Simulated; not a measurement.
The parent structure is SnO2 in the rutile structure (space group P4_2/mnm, No. 136).

```yaml
crystal:
  lattice:
    - [4.75851, 0.00000, 0.00000]
    - [0.00000, 4.75851, 0.00000]
    - [0.00000, 0.00000, 3.20013]
  atoms:
    - { symbol: Sn, position: [0.00000, 0.00000, 0.00000] }
    - { symbol: Sn, position: [0.50000, 0.50000, 0.50000] }
    - { symbol: O, position: [0.30590, 0.30590, 0.00000] }
    - { symbol: O, position: [0.80590, 0.19410, 0.50000] }
    - { symbol: O, position: [0.19410, 0.80590, 0.50000] }
    - { symbol: O, position: [0.69410, 0.69410, 0.00000] }
```

Cartesian axes are those of the cell as printed.

Level of theory: r2SCAN (PAW, without spin-orbit coupling), earlier PAW set.

For the base:

The band gap is 1.79 eV and the hole mass comes out as 1.3, 1.3, 1.7 mₑ (at Γ).

The change: compressive biaxial strain of 2.02 % in the plane normal to [001], as in epitaxy on a mismatched substrate; the out-of-plane cell vector and the atoms relax.

Q: Estimate the effect on the band gap and hole mass.

A: The band gap grows by 0.22 eV (1.79 eV → 2.01 eV); the hole mass (principal values) goes from 1.3, 1.3, 1.7 mₑ (at Γ) to 1.3, 1.3, 1.6 mₑ (at Γ).

Effective masses come from finite differences of ±0.01 Å⁻¹. No phonon test of stability was made.
